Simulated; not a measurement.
The parent structure is PbF$_{2}$ in the fluorite structure (space group Fm-3m, No. 225; a = 5.899 Å). Axes: x, y, z lie along the cube axes.

Level of theory: PBEsol/PAW, scalar-relativistic without spin-orbit coupling.

Perturbation: an isotropic linear strain of −1.50 %; the atoms relax in the strained cell.

Task: Predict the stress tensor and what it implies for the stiffness.

Result: Stress of the strained cell less that of the base (GPa, compression positive):
```
   3.86    0.00    0.00
   0.00    3.86    0.00
   0.00    0.00    3.86
```

Then B = −ΔP/(ΔV/V₀) with ΔV/V₀ = -0.0443 gives secant stiffness values (nonlinear terms included at this strain): B ≈ 87 GPa.

As a check, the harmonic strain energy −½ V₀ Δσ:ε is 9.3 meV/atom; the computed energy rise is 8.7 meV/atom.

Stability against distortions was not tested.
